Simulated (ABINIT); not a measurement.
Input and output of a self-consistent single point for YPt₂ (Fd-3m, 6 atoms in the cell) (ABINIT)

Computed with PBEsol, norm-conserving pseudopotentials (PseudoDojo nc-sr-04 PBEsol standard) (plane waves; ABINIT).

Input as run:

```
# YPt2, PseudoDojo nc-sr-04 PBEsol standard
pp_dirpath "./"
pseudos "Y.upf, Pt.upf"
acell 3*1.0
rprim
        -0.0000000000    7.2289488685    7.2289488685
         7.2289488685   -0.0000000000    7.2289488685
         7.2289488685    7.2289488685   -0.0000000000
natom 6
ntypat 2
znucl 39 78
typat 1 1 2 2 2 2
xcart
         7.2289488685    7.2289488685    7.2289488685
        10.8434233028   10.8434233028   10.8434233028
         1.8072372171    5.4217116514    5.4217116514
         5.4217116514    5.4217116514    1.8072372171
         5.4217116514    1.8072372171    5.4217116514
         1.8072372171    1.8072372171    1.8072372171
ecut 1143 eV
occopt 7
tsmear 0.1 eV
nband 59
kptopt 1
ngkpt 6 6 6
nshiftk 1
shiftk 0 0 0
nstep 80
toldfe 1.0e-09
prtwf 0
prtden 0
```

Output (repeated stretches shortened):

```
 Symmetries : space group Fd -3 m (#227); Bravais cF (face-center cubic)

 -outvars: echo values of preprocessed input variables --------
            acell      1.0000000000E+00  1.0000000000E+00  1.0000000000E+00 Bohr
             ecut      4.20044789E+01 Hartree
              ixc     -116133
         kptrlatt        6    0    0      0    6    0      0    0    6
          kptrlen      6.13396652E+01
            natom           6
            nband          59
            ngfft          60      60      60
             nkpt          16
            nstep          80
             nsym          48
           ntypat           2
           occopt           7
            rprim     -0.0000000000E+00  7.2289488685E+00  7.2289488685E+00
                       7.2289488685E+00 -0.0000000000E+00  7.2289488685E+00
                       7.2289488685E+00  7.2289488685E+00 -0.0000000000E+00
          spgroup         227
           toldfe      1.00000000E-09 Hartree
           tsmear      3.67493254E-03 Hartree
            typat      1  1  2  2  2  2
             xred      5.0000000000E-01  5.0000000000E-01  5.0000000000E-01
                       7.5000000000E-01  7.5000000000E-01  7.5000000000E-01
                       6.2500000000E-01  1.2500000000E-01  1.2500000000E-01
                       1.2500000000E-01  1.2500000000E-01  6.2500000000E-01
                       1.2500000000E-01  6.2500000000E-01  1.2500000000E-01
                       1.2500000000E-01  1.2500000000E-01  1.2500000000E-01
            znucl       39.00000   78.00000

== DATASET  1 ==================================================================

 Real(R)+Recip(G) space primitive vectors, cartesian coordinates (Bohr,Bohr^-1):
 R(1)=  0.0000000  7.2289489  7.2289489  G(1)= -0.0691663  0.0691663  0.0691663
 R(2)=  7.2289489  0.0000000  7.2289489  G(2)=  0.0691663 -0.0691663  0.0691663
 R(3)=  7.2289489  7.2289489  0.0000000  G(3)=  0.0691663  0.0691663 -0.0691663
 Unit cell volume ucvol=  7.5553651E+02 bohr^3
 Angles (23,13,12)=  6.00000000E+01  6.00000000E+01  6.00000000E+01 degrees

 getcut: wavevector=  0.0000  0.0000  0.0000  ngfft=  60  60  60
         ecut(hartree)=     42.004   => boxcut(ratio)=   2.01163

12 -116133 2 -1 1746                          pspcod,pspxc,lmax,lloc,mmax
     nproj     2     2     2     0

12 -116133 3 -1 1358                          pspcod,pspxc,lmax,lloc,mmax
     nproj     2     2     2     2

   1.34661186E+04                                ecore*ucvol(ha*bohr**3)

_setup2: Arith. and geom. avg. npw (full set) are    9824.347    9824.322

--- !BeginCycle
solver: {iscf: 7, nstep: 80, nline: 4, wfoptalg: 0, }
tolerances: {toldfe: 1.00E-09, }
...

     iter   Etot(hartree)      deltaE(h)  residm     vres2
 ETOT  1  -602.63708338701    -6.026E+02 2.314E-01 8.601E+03
 ETOT  2  -602.05615857647     5.809E-01 4.216E-02 2.180E+04
 ETOT  3  -603.89202242008    -1.836E+00 1.758E-02 1.872E+03
 ETOT  4  -603.95014757921    -5.813E-02 4.476E-02 1.115E+03
 ETOT  5  -604.03135233176    -8.120E-02 1.055E-02 7.519E+00
 ETOT  6  -604.03149769080    -1.454E-04 9.209E-03 1.797E+01
 ETOT  7  -604.03288431891    -1.387E-03 2.258E-03 2.773E-01
 ETOT  8  -604.03290419571    -1.988E-05 4.793E-03 1.322E-02
 ETOT  9  -604.03290515868    -9.630E-07 1.442E-03 2.107E-05
 ETOT 10  -604.03290516042    -1.742E-09 2.870E-03 3.668E-07
 ETOT 11  -604.03290516047    -5.139E-11 6.955E-04 1.624E-09
 ETOT 12  -604.03290516043     4.115E-11 1.107E-03 2.705E-11

 At SCF step   12, etot is converged :
  for the second time, diff in etot=  4.115E-11 < toldfe=  1.000E-09

 Cartesian components of stress tensor (hartree/bohr^3)
  sigma(1 1)=  1.36091212E-04  sigma(3 2)=  0.00000000E+00
  sigma(2 2)=  1.36091212E-04  sigma(3 1)=  0.00000000E+00
  sigma(3 3)=  1.36091212E-04  sigma(2 1)=  0.00000000E+00

 ----iterations are completed or convergence reached----

 reduced coordinates (array xred) for    6 atoms
       0.500000000002      0.500000000002      0.500000000002
       0.750000000002      0.750000000002      0.750000000002
       0.625000000002      0.125000000002      0.125000000002
       0.125000000002      0.125000000002      0.625000000002
       0.125000000002      0.625000000002      0.125000000002
       0.125000000002      0.125000000002      0.125000000002
 cartesian forces (eV/Angstrom) at end:
    1     -0.00000000000000    -0.00000000000000    -0.00000000000000
    2     -0.00000000000000    -0.00000000000000    -0.00000000000000
    3     -0.00000000000000    -0.00000000000000    -0.00000000000000
    4     -0.00000000000000    -0.00000000000000    -0.00000000000000
    5     -0.00000000000000    -0.00000000000000    -0.00000000000000
    6     -0.00000000000000    -0.00000000000000    -0.00000000000000
 frms,max,avg= 0.0000000E+00 0.0000000E+00   0.000E+00  0.000E+00  0.000E+00 e/A
 length scales=  1.000000000000  1.000000000000  1.000000000000 bohr
              =  0.529177208590  0.529177208590  0.529177208590 angstroms
 Fermi (or HOMO) energy (hartree) =   0.48895   Average Vxc (hartree)=  -0.47457
 Eigenvalues (hartree) for nkpt=  16  k points:
 kpt#   1, nband= 59, wtk=  0.00463, kpt=  0.0000  0.0000  0.0000 (reduced coord)
  -3.13629   -3.13513   -3.13513   -3.13513   -1.46313   -1.45320   -1.45320   -1.45320
  -1.45000   -1.45000   -1.44353   -1.44353   -1.44353   -1.44271   -1.44271   -1.44271
  -1.08068   -1.07644   -0.35186   -0.35186   -0.35186   -0.33981   -0.33981   -0.33981
   [... 5 lines left out ...]
      occupation numbers for kpt#   1
   2.00000    2.00000    2.00000    2.00000    2.00000    2.00000    2.00000    2.00000
   2.00000    2.00000    2.00000    2.00000    2.00000    2.00000    2.00000    2.00000
   2.00000    2.00000    2.00000    2.00000    2.00000    2.00000    2.00000    2.00000
   [... 5 lines left out ...]
 prteigrs : prtvol=0 or 1, do not print more k-points.

--- !EnergyTerms
comment             : Components of total free energy in Hartree
kinetic             :  1.71877056495657E+02
hartree             :  1.21699187271781E+02
xc                  : -1.10453128399431E+02
Ewald energy        : -4.20259606998479E+02
psp_core            :  1.78232533931919E+01
local_psp           : -4.24914834443287E+02
non_local_psp       :  4.01954768303309E+01
internal            : -6.04032595850237E+02
'-kT*entropy'       : -3.09310192590305E-04
total_energy        : -6.04032905160430E+02
total_energy_eV     : -1.64365712463914E+04
band_energy         : -5.17152849712440E+01
...

-Cartesian components of stress tensor (GPa)         [Pressure= -4.0039E+00 GPa]
- sigma(1 1)=  4.00394101E+00  sigma(3 2)=  0.00000000E+00
- sigma(2 2)=  4.00394101E+00  sigma(3 1)=  0.00000000E+00
- sigma(3 3)=  4.00394101E+00  sigma(2 1)=  0.00000000E+00

 Calculation completed.
```

The run converged in 12 iterations.

The starting cell comes from a database of computed structures (which also holds hypothetical and non-ambient phases and stackings), without a prior relaxation at this level. Spin polarisation is off. With a pressure of about -4 GPa the cell is away from its equilibrium volume at this level.

Cost on one core of a shared machine: roughly 6 min.
